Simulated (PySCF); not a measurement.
PySCF 2.14.0, PBE0/def2-svp: NC[SiH]1O[SiH2]O1, 13 atoms. The geometry is a generated start, not checked to be a minimum at this level.

```yaml
task: energy
method: pbe0
basis: def2-svp
two_electron_scheme: exact four-centre integrals
mf.init_guess: minao (default)
mf.DIIS: CDIIS (default)
mf.diis_space: 8 (default)
mf.grids.level: 3 (default)
basis_functions: 127
grid_points: 163200
```

```xyz
13

N      2.2545     0.2532     0.7947
C      1.1099     0.8968     0.1369
Si    -0.1685    -0.3289    -0.4726
O     -1.0190    -1.1405     0.6987
Si    -2.4220    -0.7079    -0.0656
O     -1.5796     0.3506    -1.0243
H      2.8854     0.9706     1.1525
H      2.7965    -0.2823     0.1154
H      1.4733     1.5008    -0.7010
H      0.6379     1.5794     0.8512
H      0.3807    -1.2729    -1.4799
H     -3.3474     0.0051     0.8438
H     -3.0017    -1.8241    -0.8500
```

The reference run uses exact four-centre integrals. One run each, on a shared machine, so no times are given.

Settings tried, all else as in the reference:
- mol.max_memory = 200 MB, mf.direct_scf_tol = 1e-09
- mol.max_memory = 200 MB, mf.direct_scf_tol = 1e-10
- mol.max_memory = 200 MB, mf.direct_scf_tol = 1e-08, mf.conv_tol = 1e-06 Hartree
- mol.max_memory = 200 MB, mf.direct_scf_tol = 1e-07, mf.conv_tol = 1e-06 Hartree

Problem. Sort the settings: which keep to the reference within 1.0 meV/atom in energy, and which don't?

Solution. Within it: mol.max_memory = 200 MB, mf.direct_scf_tol = 1e-10; mol.max_memory = 200 MB, mf.direct_scf_tol = 1e-08, mf.conv_tol = 1e-06 Hartree; mol.max_memory = 200 MB, mf.direct_scf_tol = 1e-09; mol.max_memory = 200 MB, mf.direct_scf_tol = 1e-07, mf.conv_tol = 1e-06 Hartree. No setting lies outside.

| setting | energy against the reference |
|---|---|
| mol.max_memory = 200 MB, mf.direct_scf_tol = 1e-10 | under 0.001 meV/atom |
| mol.max_memory = 200 MB, mf.direct_scf_tol = 1e-08, mf.conv_tol = 1e-06 Hartree | under 0.001 meV/atom |
| mol.max_memory = 200 MB, mf.direct_scf_tol = 1e-09 | +0.0032 meV/atom |
| mol.max_memory = 200 MB, mf.direct_scf_tol = 1e-07, mf.conv_tol = 1e-06 Hartree | +0.021 meV/atom |

Total energies are compared; such shifts often cancel in part in energy differences. The small max_memory forces a direct SCF, where direct_scf_tol acts; the reference holds its integrals in memory. Also tried and not ranked: mol.max_memory = 200 MB, mf.direct_scf_tol = 1e-08 (ended without SCF convergence in 50 cycles); mol.max_memory = 200 MB, mf.direct_scf_tol = 1e-11 (same energy as a listed run); mol.max_memory = 200 MB, mf.direct_scf_tol = 1e-12 (same energy as a listed run); mol.max_memory = 200 MB (same energy as a listed run); mol.max_memory = 200 MB, mf.direct_scf_tol = 1e-06, mf.conv_tol = 1e-06 Hartree (ended without SCF convergence in 50 cycles). The tolerance is a choice made for this comparison.
